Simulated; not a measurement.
Base system: Sn (space group I4_1/amd, No. 141; a = 5.8329 Å, c = 3.1581 Å).

Perturbation: full substitution Sn → C, then cell and atoms are relaxed.

Levels (PAW): PBEsol (420 eV, spin-orbit coupling left out); HSE06 (420 eV, scalar-relativistic without spin-orbit coupling).

The geometry is relaxed with PBEsol. On relaxing, the carbon leaves the β-Sn structure and becomes diamond (Fd-3m).

| Quantity | Value |
|---|---|
| PBEsol band gap | 4.03 eV |

Q: Predict the band gap from HSE06.

A: The band gap rises by 1.28 eV to 5.31 eV.

Single points use the geometry relaxed with PBEsol. HSE06 gaps are upper bounds (no full band path). Stability against distortions was not tested. Both gaps are those of diamond, not of carbon in the β-Sn structure.
